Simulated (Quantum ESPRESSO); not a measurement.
## A short convergence ladder for black phosphorus (P, Cmce, 4 atoms in the cell)

```
P
1.0
    1.64672     5.21380     0.00000
   -1.64672     5.21380     0.00000
    0.00000     0.00000     4.35810
P
4
Cartesian
 -1.64672   4.15331  -4.00684
 -1.64672   1.06049  -1.82779
 -1.64672  -1.06049  -2.53031
 -1.64672  -4.15331  -0.35126
```

Base method: PBE, GBRV 1.5 ultrasoft (PBE) pseudopotentials (plane waves; Quantum ESPRESSO 7.5).

Base settings: ecutwfc = 40 Ry; ecutrho = 200 Ry; occupations = smearing; smearing = fd; degauss = 0.0036749 Ry; potentials = {P: p_pbe_v1.5.uspp.F.UPF}; K_POINTS = automatic 5 5 3 0 0 0; conv_thr = 1e-10 Ry.

**Zone-centre phonons against the cutoff**

In this ladder: ph.x.tr2_ph = 1e-14; ph.x.fildyn = dyn.G; dynmat.x.fildyn = dyn.G; dynmat.x.asr = simple. Moved along: ecutrho.

The mesh stays at the base's, so the ladder's end is converged at best in this setting alone.

Frequencies are those of the unrelaxed cell, without the LO-TO term of polar crystals. Negative values stand for imaginary frequencies. With an unrelaxed cell and a coarse k-mesh, they don't show that black phosphorus is unstable; the ladder tests only how the value moves with the cutoff.

Only quantities that move along the ladder and can be compared are tabulated.

```csv
ecutwfc,lowest optical frequency (cm⁻¹)
20 Ry,-19.3
28 Ry,-23.2
40 Ry,-21.2
48 Ry,-21.3
```

Coarsest ecutwfc that holds the lowest optical frequency within 1 cm⁻¹ of the last step, with all finer ones: 40 Ry; the step before is off by 1.9 cm⁻¹.

On the base run: the starting cell has typed, rounded lattice constants, without a prior relaxation at this level. Its lattice was rescaled by up to half a per cent. In the base run, with a pressure of about 4 GPa the cell is away from its equilibrium volume at this level. Without a gap this mesh is coarse (it stands for a supercell whose shortest vector is 13 Å).
